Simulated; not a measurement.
Ba: response to strain

Base system: Ba in the bcc (W type) structure (space group Im-3m, No. 229; a = 5.024 Å; relaxed with 0.1 eV smearing).

Strains are applied to the cell and any free atomic positions relax.

All numbers come from PBE (plane waves to 420 eV, PAW, scalar-relativistic without spin-orbit coupling).

Notes on the quantities. energy relative to the base: free energy F.

```csv
isotropic strain (%),energy relative to the base (meV/atom)
-3,14.6
-1.5,3.6
-0.5,0.4
0,0.0
0.5,?
1,1.5
1.5,3.4
2,5.9
2.5,9.1
```

Q: Fit ΔE = Aε² + Bε³ (ε in %) to the rows shown and predict the withheld row.

A: Least squares on the printed values gives A = 1.53 and B = -0.030 meV/atom (largest residual 0.0 meV/atom); this predicts 0.4 meV/atom, and the run gives 0.4 meV/atom, in agreement.

Stability against distortions was not tested.

The program is a first-principles code.
